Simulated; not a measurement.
ReB2 (P6₃/mmc, No. 194), treated with PBE-D3(BJ) (plane waves, PAW).

Run with plane-wave cutoff 500 eV, no spin polarisation, scalar-relativistic PAW data made under PBE.

Computed at the level's own relaxed cell.

Q: What does this level give for the equilibrium volume per atom, lattice constant a and c axis length?

A: 
- equilibrium volume per atom = 8.98 Å³/atom
- lattice constant a = 2.887 Å
- c axis length = 7.462 Å

Spin–orbit coupling is not included.

The program is an electronic-structure code.
